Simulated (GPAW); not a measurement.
Troubleshooting GPAW: a failed run on HfTe₃ (P2_1/m, 8 atoms in the cell). The aim is a self-consistent single point with DFT PBEsol, plane waves, GPAW PAW datasets PBEsol (made by gpaw-setup).

Cell that was meant: a = 5.9467 Å, b = 3.9845 Å, c = 10.4187 Å, α = 90.00°, β = 97.83°, γ = 90.00°.

Part of the input:

```python

calc = GPAW(mode={'name': 'pw', 'ecut': 550},
            xc='PBEsol',
            setups={'Hf': 'pv'},
            kpts=monkhorst_pack((4, 5, 2)) + [0, 0.5 / 5, 0],
            occupations={'name': 'fermi-dirac', 'width': 0.1},
            nbands=-12,
```

Output, abridged:

```
Input parameters:
  convergence: {density: 1e-05}
  kpts: [[-0.375 -0.3   -0.25 ],
         [-0.375 -0.3    0.25 ],
         [-0.375 -0.1   -0.25 ],
         ...,
         [ 0.375  0.3    0.25 ],
         [ 0.375  0.5   -0.25 ],
         [ 0.375  0.5    0.25 ]]
  maxiter: 100
  mode: {ecut: 550,
         name: pw}
  nbands: -12
  occupations: {name: fermi-dirac,
                width: 0.1}
  setups: {Hf: pv}
  symmetry: {symmorphic: False,
             tolerance: 0.0005}
  xc: PBEsol

Traceback (most recent call last):
   [... frames left out ...]
FileNotFoundError: Could not find required PAW dataset file "Hf.pv.PBEsol".

You need to set the GPAW_SETUP_PATH environment variable to point to
the directories where PAW dataset and basis files are stored.  See
https://gpaw.readthedocs.io/install.html#install-paw-datasets
for details.
```

Read the log: what does the program object to, and what is the fix?

The fault is a potential or basis that cannot be found. The input names a file or set that is not where the program looks, or that does not exist under that name. To fix it, correct the name or place the file. The program stopped before any SCF iteration.

The sound input it was made from differs as follows (other fixes are possible):
```diff
-            setups={'Hf': 'pv'},
```

With that input, the run converged in 26 iterations: free energy E − TS (from the program's reference atoms) -42.6927 eV; Fermi level (on the code's own zero) 6.39 eV; pressure -2.60 GPa; largest force (vector length) 0.200 eV/Å (DFT PBEsol, plane waves, GPAW PAW datasets PBEsol (made by gpaw-setup)).

On the sound input: the starting cell comes from a database of computed structures (which also holds hypothetical and non-ambient phases and stackings), without a prior relaxation at this level. Spin-orbit coupling is off.
